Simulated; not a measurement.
Start of a relaxation of (Zr,Sn)O2 alloy cell SnZrO4 (built as polar orthorhombic Pca2_1, then pre-relaxed with a machine-learned potential, which has already left that structure):

```
CELL_PARAMETERS angstrom
      5.84846    -0.00625     0.01619
     -0.01120     9.83953    -0.01514
      0.01532    -0.00773     5.32386
ATOMIC_POSITIONS crystal
  Zr 0.57649 0.37428 0.28893
  Sn 0.58029 0.88058 0.30037
  Sn 0.92004 0.36978 0.78919
  Zr 0.92316 0.87581 0.80113
  Sn 0.41372 0.12444 0.79239
  Zr 0.42590 0.62615 0.79317
  Sn 0.08552 0.12555 0.29798
  Zr 0.07465 0.62372 0.29617
  O  0.86540 0.48292 0.11772
  O  0.85550 0.99201 0.12996
  O  0.64974 0.48717 0.62200
  O  0.63718 0.99033 0.62731
  O  0.14069 0.01303 0.62487
  O  0.14499 0.50821 0.62254
  O  0.35178 0.01082 0.12269
  O  0.36491 0.51431 0.12588
  O  0.35914 0.23662 0.46479
  O  0.35690 0.74098 0.46541
  O  0.14674 0.23857 0.96714
  O  0.13494 0.73516 0.96202
  O  0.64281 0.25897 0.95902
  O  0.63494 0.76707 0.97202
  O  0.86222 0.25954 0.46307
  O  0.85235 0.76399 0.46622
```

The numbers are results of PBE (plane waves to 420 eV, PAW), not measurements. No spin–orbit coupling. Its k-point mesh 4×2×4, Fermi–Dirac width 0.01 eV.

Held fixed: nothing of the cell; free forces relaxed under 0.03 eV/Å.

Question: What does it relax into, and how much energy is released?

Answer: The energy falls by 0.093 eV, and the end has space group P-1. The start was already close to this inversion symmetry, so the polar order was lost in the pre-relaxation, not in the PBE run.

```
CELL_PARAMETERS angstrom
      5.79562    -0.00487     0.00346
     -0.00872     9.84092    -0.02492
      0.00370    -0.01310     5.27727
ATOMIC_POSITIONS crystal
  Zr 0.56718 0.37420 0.28700
  Sn 0.57564 0.87851 0.30247
  Sn 0.92435 0.37149 0.78686
  Zr 0.93283 0.87580 0.80234
  Sn 0.42027 0.12417 0.79406
  Zr 0.43221 0.62651 0.79355
  Sn 0.07972 0.12583 0.29527
  Zr 0.06779 0.62349 0.29578
  O  0.86176 0.48483 0.11264
  O  0.85234 0.99095 0.12871
  O  0.65023 0.48767 0.61353
  O  0.63975 0.98863 0.62929
  O  0.13885 0.01479 0.62439
  O  0.14854 0.50904 0.62002
  O  0.34618 0.00751 0.11821
  O  0.36229 0.51576 0.12205
  O  0.36115 0.23521 0.46494
  O  0.35146 0.74096 0.46931
  O  0.15382 0.24250 0.97112
  O  0.13772 0.73424 0.96728
  O  0.64765 0.25905 0.96062
  O  0.63825 0.76517 0.97670
  O  0.86025 0.26138 0.46004
  O  0.84976 0.76233 0.47581
```
